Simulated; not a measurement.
A periodic model of amorphous Si$_{48}$N$_{60}$:

```xyz
108
Lattice="10.2371 0.1144 0.1230 0.1144 10.7635 -0.0554 0.1230 -0.0554 11.2748" Properties=species:S:1:pos:R:3 pbc="T T T"
Si     1.8570     4.5337     6.4430
Si     4.1289     9.1811     5.9280
Si     7.5611     1.3794     2.6512
Si     9.1829     8.0173     5.2395
Si     0.1780     8.1518     2.5683
Si     9.2318     5.4806     3.3741
Si     9.8517     1.3651     6.9728
Si     1.8401     1.4395    11.0762
Si     5.3767     6.6861     3.6920
Si     5.4398     6.5958     8.9463
Si     0.7914     6.3562     0.0923
Si     7.3522     0.1010     8.0610
Si     5.5747     0.8766     5.2517
Si     8.2571     5.4979     9.7777
Si     7.9094     7.7903     7.8876
Si     2.6270     7.4690     2.3787
Si     9.8362     8.0136    10.0650
Si     7.2937     5.6877     5.8377
Si     9.1391     0.1934     4.8945
Si     3.9439     2.0732     1.4494
Si     7.8634     4.1009     0.9887
Si     9.7747     3.0442     9.7226
Si     3.6679    10.0854     0.8792
Si     9.2397    10.0129     1.1095
Si     4.1391     3.1836     4.6220
Si     1.4016     9.3050    10.2552
Si     2.1320     1.9647     8.2698
Si    10.3937     9.3834     7.6925
Si     6.2783     2.9624     6.9081
Si     5.4416     8.4220     1.4326
Si     3.0896     4.2155    10.8994
Si     6.7860     3.9955     3.7090
Si     6.3674     0.4707     0.0950
Si     6.6380     9.5929     4.0409
Si     3.3154    10.1430     8.7801
Si     4.3274     4.8889     2.2860
Si     3.9121     4.2233     8.5790
Si     0.3375     3.4650     1.1948
Si     5.1229     1.7213     9.5778
Si     5.2990     8.9025     8.8038
Si     8.9637     3.7870     7.3773
Si     2.2890     0.8784     5.4031
Si     8.0597     7.0516     1.0869
Si     4.1235     6.0595     6.0838
Si     5.7189     5.7503    11.0670
Si    10.1040     2.6852     4.2645
Si     1.3474     0.6613     2.4649
Si     1.9178     8.4910     5.1506
N      2.9420     2.6472     0.1635
N      4.2312     9.4258     7.5679
N      8.8758     1.4869     3.7661
N      5.8879     5.2150     2.9126
N     10.2412     4.0098     3.0493
N      6.5837     0.7021     9.5779
N      5.6952     6.2972     5.3824
N      1.3167     7.5315    10.2219
N      5.5504     9.8609     5.3211
N      8.3313     9.4774     4.6307
N      1.6916     8.2903     3.5246
N      2.5043     3.5699     7.7843
N      7.2339     3.0540     2.2880
N      3.1422     0.5877     2.0534
N      5.2300     1.7914     0.1938
N      3.8898     1.5973     5.2793
N      1.3997     1.1985     6.8999
N      3.6746     8.4274     1.3660
N      8.4688     5.5541     1.8298
N      6.6235     1.2350     6.7464
N      5.4366     9.9652     0.6405
N      1.3177     4.7061     0.1739
N      6.3628     0.5408     3.6280
N      9.9352     9.6189    10.7768
N      3.7542     6.3477     3.0303
N      1.5838     9.6849     8.5742
N      9.1978    10.6488     7.6285
N      0.3411    10.0285     2.1388
N      5.2837     3.1031     8.4371
N      2.7280     9.9861     5.3496
N      6.9323     9.1970     8.1369
N      5.8698     3.1347     5.0253
N      7.3669     4.3329     6.9745
N      1.2803     1.4533     4.0567
N      7.2303     6.5177     8.8275
N      8.1649     7.1115     6.3021
N      8.0341     4.9187     4.4786
N      9.5043     8.0860     8.4418
N      9.8021     3.0261     5.9740
N      4.2297     5.0491     0.5678
N      9.0707     2.3206     8.2738
N      5.9940     8.2369     3.1146
N      8.8088     8.4399     1.7386
N      3.3657     7.5864     5.6979
N      3.5387     1.1064     8.9288
N      2.5021    10.4391    10.9729
N      3.3682     4.5560     5.4272
N      3.9558     3.2572     2.8060
N      9.6479     7.0797     3.8924
N      1.0403     2.0274     9.6658
N      9.2068     6.6270    10.8870
N      0.3721     8.5825     5.9503
N      9.4609     4.6296     8.9075
N      9.2174     3.4113     0.1608
N      1.1289     7.0139     1.5965
N      4.3879     5.7213     7.8076
N      7.1270     4.7103    10.8957
N      7.8167     0.4497     1.1532
N      6.3504     7.1810     0.6401
N      0.7708     1.7738     1.2466
```

Level of theory: PBE, scalar-relativistic without spin-orbit coupling (plane waves to 420 eV, PAW). The usual formal charges leave 12 electrons over, so the level spacing at the Fermi energy parts defect or band states and needn't be the band gap.

It comes from a melt-quench run on a machine-learned potential (CHGNet), relaxed afterwards by DFT. N atoms were pushed apart under 1.9 Å during the dynamics, to hinder bonds among them. The hot cell started wider than the set density and was brought back towards it in steps. It is the lowest in DFT energy of 2 quenches. It is a model cell: composition and starting density were chosen by hand, and all elements were melted together. No dispersion term was used. Its density started from a set value of 2.93 and ended at 2.93 g/cm³. Cooling (nominally 300 K/ps over its main leg) ran many orders faster than in experiment, which tends to leave more defects and strain. A cell of this size samples the disorder only roughly. The volume was held where the preparation left it and the shape relaxed, at a PBE pressure of -1.1 GPa (tension). Stress components on the final sampling reach 1.1 GPa.

Cut-offs for bonds: Si-Si 2.60 Å, Si-N 2.12 Å, N-N 1.70 Å. Two cations that share two anions don't count as bonded, nor two that share one unless they lie closer than Si-Si 2.38 Å.

### Question
Give the coordination numbers, mean bond lengths and angles.

### Answer

- Mean coordination of Si by anions = 3.77 (4 with 2, 4 with 3, 39 with 4, 1 with 5); 10 close contacts or bonds to cations besides
- Mean coordination of N = 3.02 (59 with 3, 1 with 4)
- Mean Si-N bond = 1.769 Å (spread 0.052 Å, 181 counted)
- Mean Si-Si bond = 2.381 Å (spread 0.079 Å, 5 counted)
- Bond angle at Si = mean 108.9°, spread 13.3°
- Bond angle at N = mean 117.2°, spread 14.3°

### Question
Which atoms depart from the most common coordination of their element, if Si-Si bonds count as well as Si-N bonds?

### Answer
Si1 has 2 (N60 1.77 Å, N95 1.82 Å); Si5 has 5 (N103 1.77 Å, N59 1.80 Å, N97 1.85 Å, N91 1.88 Å, N76 1.93 Å); Si7 has 5 (N65 1.79 Å, N89 1.79 Å, N75 1.81 Å, N87 1.94 Å, Si19 2.49 Å); Si19 has 3 (N51 1.74 Å, N58 1.76 Å, Si7 2.49 Å); N99 has 4 (Si17 1.73 Å, Si43 1.83 Å, Si14 1.85 Å, Si11 2.05 Å).
